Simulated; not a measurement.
Input and output of a self-consistent single point for a (110) slab of AlN (cut from a parent of space group no. 216; 12 atoms in the cell) (unnamed code).

Method of the run: PBEsol, default PAW files made with PBE (plane waves; the unnamed code).

```
AlN
1.0
    4.40190     0.00000     0.00000
    0.00000     3.11261     0.00000
    0.00000     0.00000    21.78149
Al N
6 6
Direct
  0.00000   0.75000   0.39282
  0.50000   0.25000   0.32137
  0.00000   0.75000   0.53573
  0.50000   0.25000   0.46427
  0.00000   0.75000   0.67863
  0.50000   0.25000   0.60718
  0.25000   0.75000   0.32137
  0.75000   0.25000   0.39282
  0.25000   0.75000   0.46427
  0.75000   0.25000   0.53573
  0.25000   0.75000   0.60718
  0.75000   0.25000   0.67863
```

Reference input (self-consistent single point, DFT, PBEsol, plane waves, default PAW files made with PBE): basis.ecutwfc = 420 eV; kpoints.mp_grid.grid = 5 7 1; hamiltonian.xc = pbesol; hamiltonian.pseudopotentials = {kind: paw} (the program's default PAW files); scf.occupations.method = fermi_dirac; scf.occupations.width = 0.05 eV. This run's input differs from it in these lines:

Unnamed-code input:
```diff
@@ -20,3 +20,3 @@
 basis:
-  ecutwfc: 420.0
+  ecutwfc: 210.0
 kpoints:
```

The program printed (abridged):

```
SCF iter   1: F=—  HF=-5413.832765 eV  |F-HF|=—  |Δ(HF+E_count)|=         —  Δρ=4.38e-2  dr2=3.46e0  ethr=1.77e-3  ⟨swp⟩=9.0  Hψ=2594  notcnv=0  defer=15
all-band conjugate gradients solve this SCF's bands
preconditioner: auto → Resta (q_TF=auto, 2.012 Å⁻¹)
SCF iter   2: F=—  HF=-5412.852008 eV  |F-HF|=—  |Δ(HF+E_count)|=   9.81e-1  Δρ=1.37e-2  dr2=3.03e-1  ethr=1.77e-3  ⟨swp⟩=2.9  Hψ=953  notcnv=0  defer=50
   [... lines left out ...]
SCF iter   6: F=—  HF=-5412.823490 eV  |F-HF|=—  |Δ(HF+E_count)|=   6.09e-5  Δρ=9.35e-5  dr2=2.26e-5  ethr=3.99e-7  ⟨swp⟩=2.3  Hψ=704  notcnv=0  defer=41
SCF iter   7: F=—  HF=-5412.823283 eV  |F-HF|=—  |Δ(HF+E_count)|=   2.07e-4  Δρ=4.16e-5  dr2=6.56e-6  ethr=4.72e-8  ⟨swp⟩=2.0  Hψ=669  notcnv=0  defer=41
SCF iter   8: F=—  HF=-5412.823284 eV  |F-HF|=—  |Δ(HF+E_count)|=   5.96e-7  Δρ=9.34e-6  dr2=3.64e-7  ethr=1.37e-8  ⟨swp⟩=2.0  Hψ=619  notcnv=0  defer=41
SCF iter   9: F=-5412.823284 eV  HF=-5412.823284 eV  |F-HF|=1.50e-8  |Δ(HF+E_count)|=   3.96e-7  Δρ=2.97e-6  dr2=3.13e-8  ethr=2.08e-10  ⟨swp⟩=18.9  Hψ=2759  notcnv=0
SCF 1 converged in 9 iterations: F = -5412.823284 eV  dr2 = 3.13e-8
Free energy (F): -5412.823284 eV
Internal energy: -5412.823283 eV  (E = F + TS)
E sigma→0 (E₀):  -5412.823283 eV
Entropy (-TS):   -0.000001 eV (-0.000 meV/atom)
Fermi energy:    1.005899 eV
--- Forces (eV/Å), atoms counted from 1 ---
  atom   1  Al     0.51237230     0.00000000    -0.63965950
  atom   2  Al    -2.11544348     0.00000000     1.23426529
  atom   3  Al    -0.19685271     0.00000000     0.00058813
  atom   4  Al    -0.19685271     0.00000000    -0.00058813
  atom   5  Al    -2.11544348     0.00000000    -1.23426529
  atom   6  Al     0.51237230     0.00000000     0.63965950
  atom   7  N      1.40174715    -0.00000000    -0.82114293
  atom   8  N      0.38614405    -0.00000000    -0.44070098
  atom   9  N      0.01200083    -0.00000000     0.28358901
   [... lines left out ...]
  atom  12  N      1.40174715    -0.00000000     0.82114293
--- Stress (GPa, compression-positive) ---
       -1.413845      -0.000000       0.000000
       -0.000000       0.902758      -0.000000
        0.000000      -0.000000       0.622201
  P = ⅓ Tr σ = 0.0370 GPa (0.370 kbar)
  The stress holds the Pulay correction. Without it, at fixed plane waves, as pw.x and ABINIT print it: P = -30.0541 GPa
```

The run converged in 9 iterations. Against the reference run the free energy rises by 1.46 eV/atom, the largest force goes from 3.144 to 2.449 eV/Å and the gap on the mesh goes from 1.410 to 1.236 eV.

The starting cell has typed, rounded lattice constants, without a prior relaxation at this level. The slab is cut from that crystal, and its faces are unrelaxed. Its lattice was rescaled by up to half a per cent. Spin polarisation is off, though cut faces can carry moments; a gap of a slab can lie between surface states. Forces in this geometry exceed 1 eV/Å. The cutoff lies below the one recommended for these files.
